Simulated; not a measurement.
A computed series for BaS: response to strain

Start from BaS in the rock salt structure (space group Fm-3m, No. 225).

```
BaS
1.0
    0.00000     3.16573     3.16573
    3.16573     0.00000     3.16573
    3.16573     3.16573     0.00000
Ba S
1 1
Direct
  0.00000   0.00000   0.00000
  0.50000   0.50000   0.50000
```

Cartesian axes are those of the cell as printed.

Strains are applied to the cell and any free atomic positions relax; under biaxial strain the out-of-plane vector relaxes too.

Method: PBEsol, PAW, 420 eV (no SOC).

Notes on the quantities. energy relative to the base: free energy F.

| biaxial strain, plane normal [111], relaxed out of plane (%) | energy relative to the base (meV/atom) |
|---|---|
| 0 | 0.0 |
| 0.42 | 0.2 |
| 0.83 | 1.0 |
| 1.25 | 2.2 |
| 1.67 | ? |
| 2.08 | 5.9 |
| 2.5 | 8.5 |

Task: Fit ΔE = Aε² + Bε³ (ε in %) to the rows shown and predict the withheld row.

Result: Least squares on the printed values gives A = 1.43 and B = -0.030 meV/atom (largest residual 0.1 meV/atom); this predicts 3.9 meV/atom, and the run gives 3.8 meV/atom, in agreement.

No phonon test of stability was made.
